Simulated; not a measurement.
# Alloy series in Ba

Start from Ba in the bcc (W type) structure (space group Im-3m, No. 229; a = 5.021 Å).

The other end (x = 1) is Cs in the bcc (W type) structure (space group Im-3m, No. 229): 116.73 Å³/atom, gap zero.

Cs replaces a fraction x of Ba; each row is one arrangement (x, atoms in the cell, starting space group or random), fully relaxed.

All numbers come from PBE, no spin-orbit coupling.

Notes on the quantities. deviation of the volume from the linear: Vegard-type) interpolation; mixing energy: to 0.01 eV only: unlike meshes or grids.

| variant | deviation of the volume from the linear | density | mixing energy |
|---|---|---|---|
| base | – | 3.60 g/cm³ | – |
| x(Cs) = 0.25, 4 atoms, P4/mmm | -7.3 % | 3.18 g/cm³ | +0.14 eV/atom |
| x(Cs) = 0.5, 2 atoms, Cmmm | [?] | 2.74 g/cm³ | +0.16 eV/atom |
| x(Cs) = 0.5, 4 atoms, Cmme | -8.1 % | 2.71 g/cm³ | +0.10 eV/atom |
| x(Cs) = 0.75, 4 atoms, Cmmm | [?] | 2.30 g/cm³ | +0.10 eV/atom |
| x(Cs) = 0.75, 4 atoms, Fm-3m | -4.8 % | 2.26 g/cm³ | +0.16 eV/atom |

Some entries are withheld; estimate them.


- x(Cs) = 0.5, 2 atoms, Cmmm, deviation of the volume from the linear: -9.0 %
- x(Cs) = 0.75, 4 atoms, Cmmm, deviation of the volume from the linear: -6.5 %

Each cell is one ordered arrangement of few atoms, which overstates ordering effects compared with a random alloy. Stability against distortions was not tested. The base started in Cmcm and relaxed to Im-3m at this level. The final runs are not spin-polarised. An odd electron count without spin: CsBa3, CsBa and Cs3Ba.
